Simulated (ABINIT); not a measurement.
# A self-consistent single point of VCrB2 (Amm2, 4 atoms in the cell) with ABINIT

Method: LDA (PW92), norm-conserving pseudopotentials (PseudoDojo nc-sr-04 LDA standard) (plane waves; ABINIT).

This input was run:

```
# VCrB2, PseudoDojo nc-sr-04 LDA standard
pp_dirpath "./"
pseudos "V.upf, Cr.upf, B.upf"
acell 3*1.0
rprim
         5.6505948072    0.0000000000    0.0000000000
         0.0000000000    2.8686118161    7.6202128832
         0.0000000000   -2.8686118161    7.6202128832
natom 4
ntypat 3
znucl 23 24 5
typat 1 2 3 3
xcart
         1.4950830000   -0.0000000000    1.1920707997
         0.0000000000    0.0000000000    6.8849931782
         0.0000000000    0.0000000000    4.5385145965
         1.4950830000   -0.0000000000    3.5141934256
      Angstrom
ecut 47 Ha
occopt 3
tsmear 0.00183747
nband 23
kptopt 1
ngkpt 9 9 9
nshiftk 1
shiftk 0 0 0
nstep 60
tolvrs 1.0e-12
prtwf 0
prtden 0
prtvol 1
enunit 1
```

Output, abridged:

```
 Symmetries : space group Am m 2 (# 38); Bravais oC (1-face-center ortho.)

 -outvars: echo values of preprocessed input variables --------
            acell      1.0000000000E+00  1.0000000000E+00  1.0000000000E+00 Bohr
             ecut      4.70000000E+01 Hartree
           enunit           1
              ixc       -1012
         kptrlatt        9    0    0      0    9    0      0    0    9
          kptrlen      5.08553533E+01
            natom           4
            nband          23
            ngfft          36      54      54
             nkpt         125
            nstep          60
             nsym           4
           ntypat           3
           occopt           3
            rprim      5.6505948072E+00  0.0000000000E+00  0.0000000000E+00
                       0.0000000000E+00  2.8686118161E+00  7.6202128832E+00
                       0.0000000000E+00 -2.8686118161E+00  7.6202128832E+00
          spgroup          38
           tolvrs      1.00000000E-12
           tsmear      1.83747000E-03 Hartree
            typat      1  2  3  3
             xred      5.0000000218E-01  1.4781000065E-01  1.4781000065E-01
                       2.1826137564E-09  8.5370000373E-01  8.5370000373E-01
                       2.1826137564E-09  5.6275000246E-01  5.6275000246E-01
                       5.0000000218E-01  4.3574000190E-01  4.3574000190E-01
            znucl       23.00000   24.00000    5.00000

== DATASET  1 ==================================================================

 Real(R)+Recip(G) space primitive vectors, cartesian coordinates (Bohr,Bohr^-1):
 R(1)=  5.6505948  0.0000000  0.0000000  G(1)=  0.1769725  0.0000000  0.0000000
 R(2)=  0.0000000  2.8686118  7.6202129  G(2)=  0.0000000  0.1743003  0.0656150
 R(3)=  0.0000000 -2.8686118  7.6202129  G(3)=  0.0000000 -0.1743003  0.0656150
 Unit cell volume ucvol=  2.4703759E+02 bohr^3
 Angles (23,13,12)=  4.12574653E+01  9.00000000E+01  9.00000000E+01 degrees

 getcut: wavevector=  0.0000  0.0000  0.0000  ngfft=  36  54  54
         ecut(hartree)=     47.000   => boxcut(ratio)=   2.06440

12 -1012 2 -1 1518                            pspcod,pspxc,lmax,lloc,mmax
     nproj     2     2     2

12 -1012 2 -1 1600                            pspcod,pspxc,lmax,lloc,mmax
     nproj     2     2     2

12 -1012 1 -1 1498                            pspcod,pspxc,lmax,lloc,mmax
     nproj     2     2     0

   1.24426261E+03                                ecore*ucvol(ha*bohr**3)

 newkpt: prtvol=0 or 1, do not print more k-points.
_setup2: Arith. and geom. avg. npw (full set) are    3802.152    3802.143

--- !BeginCycle
solver: {iscf: 7, nstep: 60, nline: 4, wfoptalg: 0, }
tolerances: {tolvrs: 1.00E-12, }
...

     iter   Etot(hartree)      deltaE(h)  residm     vres2
 ETOT  1  -166.71310801999    -1.667E+02 1.986E-01 1.796E+04
 ETOT  2  -153.04735327093     1.367E+01 4.388E-01 1.591E+05
 ETOT  3  -168.13909144572    -1.509E+01 1.489E-01 5.056E+03
 ETOT  4  -168.51302741216    -3.739E-01 7.994E-02 2.302E+03
 ETOT  5  -168.64238847570    -1.294E-01 2.558E-02 8.149E+02
 ETOT  6  -168.70322547893    -6.084E-02 2.197E-02 1.426E+02
   [... 7 lines left out ...]
 ETOT 14  -168.71562353472    -6.804E-11 2.728E-03 1.886E-08
 ETOT 15  -168.71562353473    -3.865E-12 1.141E-03 8.616E-10
 ETOT 16  -168.71562353473    -3.695E-12 2.691E-03 1.150E-10
 ETOT 17  -168.71562353473    -1.450E-12 9.536E-04 2.468E-11
 ETOT 18  -168.71562353473     2.785E-12 2.166E-03 2.311E-13

 At SCF step   18       vres2   =  2.31E-13 < tolvrs=  1.00E-12 =>converged.

 Cartesian components of stress tensor (hartree/bohr^3)
  sigma(1 1)=  9.14288742E-04  sigma(3 2)=  0.00000000E+00
  sigma(2 2)=  8.58335468E-04  sigma(3 1)=  0.00000000E+00
  sigma(3 3)=  9.01588203E-04  sigma(2 1)=  0.00000000E+00

 ----iterations are completed or convergence reached----

 reduced coordinates (array xred) for    4 atoms
       0.500000002183      0.147810000650      0.147810000650
       0.000000002183      0.853700003727      0.853700003727
       0.000000002183      0.562750002457      0.562750002457
       0.500000002183      0.435740001898      0.435740001898
 cartesian forces (eV/Angstrom) at end:
    1     -0.00000000000000    -0.00000000000000    -0.27554281588371
    2     -0.00000000000000    -0.00000000000000     0.21780028708502
    3     -0.00000000000000    -0.00000000000000    -0.16049146854642
    4     -0.00000000000000    -0.00000000000000     0.21823399734512
 frms,max,avg= 1.2804439E-01 2.7554282E-01   0.000E+00  0.000E+00 -4.025E-07 e/A
 length scales=  1.000000000000  1.000000000000  1.000000000000 bohr
              =  0.529177208590  0.529177208590  0.529177208590 angstroms
 Fermi (or HOMO) energy (eV) =  12.23217   Average Vxc (eV)= -13.55781
 Eigenvalues (   eV  ) for nkpt= 125  k points:
 kpt#   1, nband= 23, wtk=  0.00137, kpt=  0.0000  0.0000  0.0000 (reduced coord)
 -59.10398  -51.54985  -30.80119  -30.79723  -30.77713  -25.77515  -25.66456  -25.63681
  -0.26107    5.65018    8.69681    9.06758    9.24702    9.41740   10.93871   11.80894
  12.14757   12.29836   13.19188   13.29493   13.74559   16.20316   17.19211
 prteigrs : prtvol=0 or 1, do not print more k-points.

--- !EnergyTerms
comment             : Components of total free energy in Hartree
kinetic             :  7.26418681284375E+01
hartree             :  3.66146256415482E+01
xc                  : -2.68548343680794E+01
Ewald energy        : -1.22505419575332E+02
psp_core            :  5.03673382839608E+00
local_psp           : -1.27490612971980E+02
non_local_psp       : -6.15723502984086E+00
internal            : -1.68714874346851E+02
'-kT*entropy'       : -7.49187878965778E-04
total_energy        : -1.68715623534730E+02
total_energy_eV     : -4.59098559518279E+03
band_energy         : -1.55808852103463E+01
...

-Cartesian components of stress tensor (GPa)         [Pressure= -2.6226E+01 GPa]
- sigma(1 1)=  2.68992990E+01  sigma(3 2)=  0.00000000E+00
- sigma(2 2)=  2.52530971E+01  sigma(3 1)=  0.00000000E+00
- sigma(3 3)=  2.65256363E+01  sigma(2 1)=  0.00000000E+00

 Calculation completed.
```

The run converged in 18 iterations.

The starting cell comes from a database of computed structures (which also holds hypothetical and non-ambient phases and stackings), without a prior relaxation at this level. Its lattice was rescaled by a random factor within 2.5 % of one. Spin polarisation is off. With a pressure of about -26 GPa the cell is away from its equilibrium volume at this level.

Cost on one core of a shared machine: roughly 20 min.
